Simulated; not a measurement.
System: Br vacancy in LaBr3 (P6_3/m) (charge state +1). Calculation: PBE, PAW (plane waves to 420 eV).

64-site cell at the relaxed PBE lattice, the Γ point alone, smearing 0.01 eV, spin-restricted, no finite-size correction. Energies are static. Spin-orbit coupling is left out. The charge state is imposed; whether it is stable for some Fermi level was not computed. Forms of the defect that were not tried may lie lower.

Image 2 of the converged band (a nearby Br atom hops onto the vacant site), 0.34 eV above the start, with the true forces in eV/Å:

```xyz
63
Lattice="16.289 0.000 0.000 -8.144 14.106 0.000 0.000 0.000 9.003" Properties=species:S:1:pos:R:3:forces:R:3 pbc="T T T"
La     4.196     2.183     3.366    0.0223   -0.0146   -0.0112
La     3.937     2.368     7.851    0.0022    0.0446   -0.0408
La     0.060     9.371     3.387   -0.0034    0.0040    0.0007
La     0.058     9.357     7.872   -0.0021    0.0017   -0.0038
La    12.134     2.337     3.371   -0.0103   -0.0032   -0.0039
La    12.136     2.327     7.875   -0.0073   -0.0039    0.0030
La     8.151     9.446     3.362    0.0025   -0.0002   -0.0011
La     8.133     9.447     7.877    0.0006    0.0001   -0.0025
La    -0.171     4.699     1.033   -0.0084   -0.0004    0.0049
La    -0.029     4.608     5.728   -0.0748    0.0028    0.0051
La    -4.023    11.724     1.122   -0.0034    0.0085   -0.0078
La    -4.066    11.714     5.633   -0.0016    0.0043    0.0028
La     8.038     4.747     1.100    0.0116    0.0042    0.0002
La     8.290     4.863     5.599   -0.0336   -0.0064   -0.0088
La     4.069    11.751     1.126   -0.0007   -0.0041   -0.0010
La     4.080    11.761     5.622   -0.0013   -0.0034    0.0003
Br     2.074     4.884     7.925   -0.0375    0.0107   -0.0159
Br    -1.931    11.968     3.390    0.0011    0.0009   -0.0042
Br    -1.934    11.924     7.863    0.0040   -0.0016   -0.0005
Br    10.288     4.957     3.303   -0.0029   -0.0026    0.0069
Br    10.261     4.954     7.918   -0.0081   -0.0032   -0.0100
Br     6.187    12.014     3.363   -0.0003   -0.0003    0.0001
Br     6.186    12.018     7.883   -0.0010   -0.0010   -0.0022
Br     1.940     2.284     1.296    0.0080    0.0224   -0.0006
Br     1.821     2.035     5.589   -0.0040    0.0389   -0.0388
Br    -2.050     9.117     1.142   -0.0059    0.0098   -0.0011
Br    -2.064     9.133     5.611   -0.0038    0.0045   -0.0008
Br     9.974     2.143     1.098    0.0033   -0.0037   -0.0021
Br    10.047     2.165     5.632   -0.0028   -0.0009   -0.0011
Br     6.020     9.204     1.124    0.0026    0.0021   -0.0008
Br     6.040     9.229     5.614    0.0029   -0.0010   -0.0015
Br     4.883     4.295     1.155   -0.0083    0.0132    0.0074
Br     4.180     4.525     5.082    0.2368   -0.0934    0.1938
Br     0.883    11.296     1.116    0.0023    0.0006   -0.0008
Br     0.890    11.304     5.638   -0.0005   -0.0028   -0.0008
Br    13.041     4.309     1.118   -0.0090   -0.0040   -0.0031
Br    13.079     4.271     5.628   -0.0078    0.0074    0.0060
Br     9.029    11.362     1.125    0.0007    0.0047   -0.0031
Br     9.039    11.385     5.624   -0.0013    0.0003   -0.0017
Br    -0.808     2.817     3.362   -0.0159   -0.0021   -0.0019
Br    -0.898     2.680     7.905   -0.0144   -0.0147    0.0085
Br    -4.912     9.786     3.362    0.0018    0.0065   -0.0033
Br    -4.919     9.797     7.890    0.0035    0.0079   -0.0021
Br     7.243     2.857     3.486    0.0278   -0.0185   -0.0261
Br     7.068     2.966     7.671    0.0090   -0.0111    0.0113
Br     3.218     9.788     3.375   -0.0027   -0.0036    0.0008
Br     3.220     9.783     7.878   -0.0014   -0.0047   -0.0024
Br    -1.096     6.336     3.423   -0.0175    0.0003   -0.0082
Br    -1.311     6.403     7.827   -0.0253    0.0065    0.0197
Br    -5.283    13.445     3.349   -0.0009    0.0119   -0.0015
Br    -5.338    13.500     7.926   -0.0007    0.0167   -0.0168
Br     6.895     6.474     3.403    0.0019    0.0063   -0.0132
Br     6.849     6.482     7.797   -0.0040   -0.0024    0.0044
Br     2.776    13.478     3.375   -0.0019   -0.0038    0.0000
Br     2.795    13.480     7.872   -0.0019   -0.0058   -0.0004
Br     5.389     0.640     1.017   -0.0069    0.0077   -0.0141
Br     5.315     0.632     5.704    0.0072    0.0007   -0.0064
Br     1.295     7.535     1.155   -0.0025   -0.0036    0.0028
Br     1.324     7.555     5.618   -0.0098   -0.0191   -0.0061
Br    13.413     0.663     1.144   -0.0027   -0.0073    0.0010
Br    13.432     0.650     5.603   -0.0026    0.0002   -0.0006
Br     9.348     7.680     1.103    0.0074    0.0027   -0.0059
Br     9.460     7.742     5.624   -0.0080   -0.0061   -0.0007
```
